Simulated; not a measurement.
System: C vacancy in 3C silicon carbide with all lengths changed by +1 % (charge state +2). Level of theory: PBE, PAW (plane waves to 420 eV).

Settings: 64 host sites, the strained lattice (strain from the relaxed PBE one, atoms relaxed), a 2×2×2 k-point mesh shifted by half a step, smearing 0.01 eV, spin-restricted, no image-charge correction. Energies are static. The charge state is imposed; whether it is stable for some Fermi level was not computed. Forms of the defect that were not tried may lie lower.

Barriers: single points on a 3×3×3 k-point mesh shifted by half a step at the bands' geometries.

The only route run: one C atom jumps into the vacancy from a nearby C site; the atom moves 3.12 Å along (0.00, -0.50, -0.50) of the unit cell; the moving atom starts with neighbours Si at 1.87, 2 Si at 1.92, Si at 1.94 Å and ends with Si at 1.87, 2 Si at 1.92, Si at 1.94 Å. Its barrier is 5.14 eV. The saddle point's order was not checked, and it lies on a symmetry element of the cell, where a band can be held. The defect has 12 equivalent sites to jump to, 3.13 Å away. Attempt frequency: take 10 THz as a typical guess.

Estimate the defect's diffusion coefficient at 1000 K, how far it wanders in 10 years, and how much an error of 0.1 eV in the barrier would matter.

kT = 0.0862 eV, so each jump happens at Γ = ν exp(−E/kT) = 1.0e13 × exp(−59.65) ≈ 1.2e-13 s⁻¹. For uncorrelated jumps in a cubic host D = z λ² Γ / 6 = 12 × (3.13e-8 cm)² × 1.2e-13 / 6 ≈ 2.4e-28 cm²/s. The root-mean-square distance is √(6Dt) ≈ 0.007 nm, less than one jump, so the defect is frozen in. An error of 0.1 eV changes D by a factor exp(0.1/kT) ≈ 3.2, and the distance by its square root. This is the isolated defect's own diffusivity; trapping, its concentration and zero-point motion are left out.
